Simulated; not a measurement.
Structure of amorphous Si₂₄O₄₆F₄ (periodic cell):

```yaml
crystal:
  lattice:
    - [10.48096, 0.00000, 0.00000]
    - [0.00000, 10.48096, 0.00000]
    - [0.00000, 0.00000, 10.48096]
  atoms:
    - { symbol: Si, position: [0.70878, 0.79491, 0.11809] }
    - { symbol: Si, position: [0.29694, 0.54356, 0.85303] }
    - { symbol: Si, position: [0.43975, 0.31667, 0.73408] }
    - { symbol: Si, position: [0.68401, 0.48831, 0.69459] }
    - { symbol: Si, position: [0.71433, 0.40990, 0.98184] }
    - { symbol: Si, position: [0.44232, 0.47289, 0.09608] }
    - { symbol: Si, position: [0.85011, 0.42245, 0.46528] }
    - { symbol: Si, position: [0.84248, 0.54382, 0.19526] }
    - { symbol: Si, position: [0.11276, 0.85593, 0.49211] }
    - { symbol: Si, position: [0.02483, 0.07959, 0.90752] }
    - { symbol: Si, position: [0.10910, 0.08655, 0.32552] }
    - { symbol: Si, position: [0.24423, 0.30380, 0.17846] }
    - { symbol: Si, position: [0.09086, 0.70843, 0.24178] }
    - { symbol: Si, position: [0.88031, 0.93752, 0.65597] }
    - { symbol: Si, position: [0.83886, 0.13499, 0.45044] }
    - { symbol: Si, position: [0.64437, 0.92761, 0.35420] }
    - { symbol: Si, position: [0.47796, 0.95295, 0.12793] }
    - { symbol: Si, position: [0.17463, 0.92422, 0.09060] }
    - { symbol: Si, position: [0.17634, 0.30863, 0.89090] }
    - { symbol: Si, position: [0.30992, 0.54084, 0.31590] }
    - { symbol: Si, position: [0.61891, 0.78097, 0.61614] }
    - { symbol: Si, position: [0.32209, 0.79911, 0.68919] }
    - { symbol: Si, position: [0.81420, 0.97584, 0.93525] }
    - { symbol: Si, position: [0.59440, 0.14898, 0.93247] }
    - { symbol: O, position: [0.56212, 0.82933, 0.07625] }
    - { symbol: O, position: [0.58222, 0.47099, 0.03568] }
    - { symbol: O, position: [0.80914, 0.48453, 0.59900] }
    - { symbol: O, position: [0.68337, 0.02887, 0.88087] }
    - { symbol: O, position: [0.87637, 0.07692, 0.59123] }
    - { symbol: O, position: [0.80473, 0.83808, 0.00106] }
    - { symbol: O, position: [0.71433, 0.05378, 0.40804] }
    - { symbol: O, position: [0.99761, 0.85596, 0.59985] }
    - { symbol: O, position: [0.47489, 0.81902, 0.66460] }
    - { symbol: O, position: [0.30408, 0.26066, 0.82618] }
    - { symbol: O, position: [0.15618, 0.99959, 0.44688] }
    - { symbol: O, position: [0.40403, 0.46888, 0.77210] }
    - { symbol: O, position: [0.23623, 0.78643, 0.55779] }
    - { symbol: O, position: [0.11355, 0.78235, 0.10524] }
    - { symbol: O, position: [0.98700, 0.59967, 0.20638] }
    - { symbol: O, position: [0.04332, 0.78840, 0.36857] }
    - { symbol: O, position: [0.90627, 0.07788, 0.01020] }
    - { symbol: O, position: [0.74055, 0.47449, 0.84255] }
    - { symbol: O, position: [0.51105, 0.96575, 0.28117] }
    - { symbol: O, position: [0.21606, 0.19236, 0.28459] }
    - { symbol: O, position: [0.96419, 0.13455, 0.35771] }
    - { symbol: O, position: [0.34584, 0.55337, 0.00274] }
    - { symbol: O, position: [0.14083, 0.99022, 0.95250] }
    - { symbol: O, position: [0.79223, 0.27972, 0.46072] }
    - { symbol: O, position: [0.58351, 0.37749, 0.66580] }
    - { symbol: O, position: [0.39108, 0.32571, 0.12554] }
    - { symbol: O, position: [0.21346, 0.43169, 0.26178] }
    - { symbol: O, position: [0.44351, 0.54359, 0.23598] }
    - { symbol: O, position: [0.15930, 0.28417, 0.04856] }
    - { symbol: O, position: [0.69483, 0.25551, 0.98563] }
    - { symbol: O, position: [0.32753, 0.92398, 0.10951] }
    - { symbol: O, position: [0.52183, 0.20280, 0.81202] }
    - { symbol: O, position: [0.09636, 0.00261, 0.19712] }
    - { symbol: O, position: [0.73723, 0.64910, 0.15038] }
    - { symbol: O, position: [0.62201, 0.81750, 0.46300] }
    - { symbol: O, position: [0.92442, 0.97376, 0.81065] }
    - { symbol: O, position: [0.80129, 0.49547, 0.33701] }
    - { symbol: O, position: [0.28346, 0.68612, 0.78935] }
    - { symbol: O, position: [0.15998, 0.46303, 0.85977] }
    - { symbol: O, position: [0.23327, 0.67120, 0.29040] }
    - { symbol: O, position: [0.05625, 0.21288, 0.84017] }
    - { symbol: O, position: [0.63606, 0.63641, 0.66494] }
    - { symbol: O, position: [0.74412, 0.87637, 0.24533] }
    - { symbol: O, position: [0.51433, 0.08274, 0.05016] }
    - { symbol: O, position: [0.74508, 0.86363, 0.67233] }
    - { symbol: O, position: [0.83235, 0.43683, 0.08226] }
    - { symbol: F, position: [0.00243, 0.41991, 0.46267] }
    - { symbol: F, position: [0.38413, 0.26499, 0.60085] }
    - { symbol: F, position: [0.27947, 0.93054, 0.75229] }
    - { symbol: F, position: [0.34194, 0.52557, 0.46258] }
```

All values below come from PBE, scalar-relativistic without spin-orbit coupling (plane waves to 420 eV, PAW). Neutral PBE cell, which sets geometry, pressure and energy: sampling: a 2×2×2 Γ-centred mesh; Fermi-Dirac width 0.02 eV; no spin polarisation.

It comes from a melt-quench run on a machine-learned potential (CHGNet), relaxed afterwards by DFT. O and F atoms were pushed apart under 1.9 Å during the dynamics, to hinder bonds among them. It is the lowest in DFT energy of 2 quenches. It is a model cell: composition and starting density were chosen by hand, and all elements were melted together. No dispersion term was used. Its density started from a set value of 2.17 and ended at 2.14 g/cm³. The simulated quench (nominally 150 K/ps over its main leg) is rapid and tends to freeze in more defects than a deposited or slowly cooled glass has. Values belong to this one cell and scatter from quench to quench. The volume was free in the relaxation, at fixed shape.

Problem. Give the pressure, the energy against reference phases and the spacing of the highest filled and lowest empty levels.

Solution. 
- Pressure on a 2×2×2 Γ-centred mesh: 0.9 kbar
- Largest force and stress component on that mesh (the relaxation ran on the zone centre alone): 0.03 eV/Å and 2.3 GPa
- Energy relative to alpha cristobalite + SiF4 (I-43m) (lowest mix at this level among the phases computed, not always the ambient ones): 0.110 eV/atom
- Level gap on a 2×2×2 Γ-centred mesh (PBE): 4.10 eV
- Level gap at the zone centre (PBE): 4.10 eV
- Distance between the nearest levels spread over more than a fifth of the atoms or a third of the atoms of their main element (six at least) (PBE, zone centre): 5.21 eV

Problem. At PBE and the zone centre, how localised are the states just below and above the Fermi level (participation number: the atoms over which a state spreads)?

Solution. The highest filled state is spread over 4.6 atoms' worth, largest on O49, with weights by element (charge in smoothed Voronoi cells) O 0.93, Si 0.06, F 0.01. The lowest empty state is spread over 54.1 atoms' worth, largest on Si10, with weights by element (charge in smoothed Voronoi cells) O 0.66, Si 0.30, F 0.04.

At PBE the levels at the filled edge of the gap are localised (band-tail or defect states), and the nearest spread-out levels lie 5.2 eV apart at the zone centre.

Bonds are counted up to Si-Si 2.60 Å, Si-O 1.98 Å, Si-F 2.02 Å, O-O 1.58 Å, O-F 1.48 Å, F-F 1.37 Å. Two cations that share two anions don't count as bonded, nor two that share one unless they lie closer than Si-Si 2.38 Å.
